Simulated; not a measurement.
The parent structure is PbTiO$_{3}$ in the cubic perovskite structure (space group Pm-3m, No. 221; a = 3.966 Å).

Levels (PAW): PBE (420 eV, no spin-orbit coupling); HSE06 (420 eV, spin-orbit coupling left out).

The geometry is relaxed with PBE.

```
Item            Value
------------  -------
PBE band gap  1.66 eV
```

Question: Predict the band gap from HSE06.

Answer: The band gap goes up by 1.108 eV (1.66 eV → 2.76 eV).

Single points use the geometry relaxed with PBE. The hybrid gap comes from the SCF mesh plus the semilocal run's edge points and a few special points and is an upper bound. With Pb present, leaving out spin-orbit coupling can change the band edges. Whether these cells are dynamically stable was not tested. The final runs are not spin-polarised. Many cubic perovskites are stable only at high temperature; tilts and polar distortions were not tested. This is not the structure that PbTiO3 has at room temperature and ambient pressure.
